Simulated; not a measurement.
The reference is PbTiO$_{3}$ in the cubic perovskite structure (space group Pm-3m, No. 221; a = 3.936 Å). Axes: x, y, z lie along the cube axes.

The change: compressive biaxial strain of 3.22 % in the plane normal to [110], as in epitaxy on a mismatched substrate; the out-of-plane cell vector and the atoms relax.

Levels (PAW, earlier PAW set): r2SCAN (500 eV, no SOC); HSE06 (420 eV, no spin-orbit coupling).

The geometry is relaxed with r2SCAN.

| Item | Result |
|---|---|
| r2SCAN band gap | 1.62 eV |

### Question
Predict the band gap from HSE06.

### Answer
The band gap increases by 0.75 eV, from 1.62 eV to 2.37 eV.

Single points use the geometry relaxed with r2SCAN. HSE06 gaps are upper bounds (no full band path). With Pb present, leaving out spin-orbit coupling can change the band edges. Whether these cells are dynamically stable was not tested. The final runs are not spin-polarised. Many cubic perovskites are stable only at high temperature; tilts and polar distortions were not tested. This is not the structure that PbTiO3 has at room temperature and ambient pressure.
